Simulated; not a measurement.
Band-edge transport in semiconductors and insulators: ZnO (P6_3mc) under several functionals (unnamed code with spin-orbit coupling). The PBE cell:

```xyz
4
Lattice="3.2794 0.0000 0.0000 -1.6397 2.8401 0.0000 0.0000 0.0000 5.2937" Properties=species:S:1:pos:R:3 pbc="T T T"
Zn     1.6397     0.9467     2.6501
Zn     0.0000     1.8934     0.0033
O      1.6397     0.9467     4.6568
O      0.0000     1.8934     2.0100
```

| Functional | cell relaxed with | volume (Å³/atom) | band gap | electron conductivity mass | hole conductivity mass | Seebeck coefficient, n-type 1e19 cm⁻³ |
|---|---|---|---|---|---|---|
| PBE | PBE | 12.33 | 0.73 eV | 0.156 mₑ | 2.2 mₑ | -93 μV/K |
| PBEsol | PBEsol | 11.78 | 0.69 eV | 0.153 mₑ | 2.1 mₑ | -92 μV/K |

For the band gap, PBE gives 0.73 eV and PBEsol 0.69 eV: PBE lies 6 % above.

The PBE and PBEsol rows stand on cells whose volumes differ by 4.7 %, so the difference holds the effect of the cell as well as that of the functional.

Masses are for dilute carriers at 300 K, harmonic means over directions unless an axis is named. Seebeck coefficients are for the stated density at 300 K, with one relaxation time for all states and whether or not that doping can be reached.
